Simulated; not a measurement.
Faces of hcp Co, ferromagnetic in 1x1 cells, as slabs relaxed from ideal cuts; for each face the lowest of the symmetric, stoichiometric cuts and spin starts that were computed. Real faces may reconstruct in larger cells. No spin-orbit coupling, no Hubbard U.

Level of theory: PBE (plane waves to 420 eV, PAW).

| face | cell area (Å²) | outermost plane spacing of the ideal cut (Å) | γ unrelaxed (J/m²) | γ relaxed (J/m²) | work function, top face (eV) |
|---|---|---|---|---|---|
| (0001) | 5.38 | 2.02 | 2.17 | 2.14 | (withheld) |
| (10-10) | 10.05 | 0.72 | 2.32 | 2.29 | 4.73 |
| (10-11) | 11.40 | 0.32 | 2.46 | (withheld) | 4.80 |
| (10-12) | 14.73 | 0.49 | 2.61 | (withheld) | 4.49 |
| (10-13) | 19.02 | 0.19 | 2.62 | 2.52 | 4.44 |
| (11-20) | 17.41 | 1.25 | 2.57 | 2.49 | 4.43 |
| (11-21) | 18.23 | 0.60 | 2.76 | 2.66 | 4.30 |
| (11-22) | 20.47 | 1.06 | 2.71 | 2.62 | 4.48 |
| (20-21) | 20.81 | 0.17 | 2.47 | 2.43 | 4.75 |
| (21-30) | 26.60 | 0.27 | 2.56 | 2.50 | 4.48 |

**Question.** Complete the blanks.

**Answer.** 
- (0001), work function, top face (eV): 4.97
- (10-11), γ relaxed (J/m²): 2.44
- (10-12), γ relaxed (J/m²): 2.55
